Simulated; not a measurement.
Start from SnSe$_{2}$ in the CdI2 type structure (space group P-3m1, No. 164; a = 3.8403 Å, c = 6.0057 Å; layered, stacked along the Cartesian z axis). Axes: x lies along a and z along c of the hexagonal cell.

Perturbation: the symmetric strain tensor [0.0119 -0.0039 0.0178; -0.0039 -0.0326 0.0152; 0.0178 0.0152 0.0188], atoms relaxed at fixed cell.

Levels (PAW): PBE-D3(BJ) (420 eV, no spin-orbit coupling); HSE06+SOC (420 eV, noncollinear with spin-orbit coupling).

The geometry is relaxed with PBE-D3(BJ).

```
Quantity               Value
-------------------  -------
PBE-D3(BJ) band gap  0.26 eV
```

### Question
What does HSE06+SOC give at this geometry for the band gap?

### Answer
The band gap increases by 0.59 eV, from 0.26 eV to 0.85 eV.

Single points use the geometry relaxed with PBE-D3(BJ). HSE06 gaps are upper bounds (no full band path). The spin-orbit shifts are approximate. No phonon test of stability was made. The zero or small gap of SnSe2 under strain tensor (xx, yy, zz, yz, xz, xy) = (+1.19, −3.26, +1.88, +1.53, +1.78, −0.39) % can change with the level of theory.
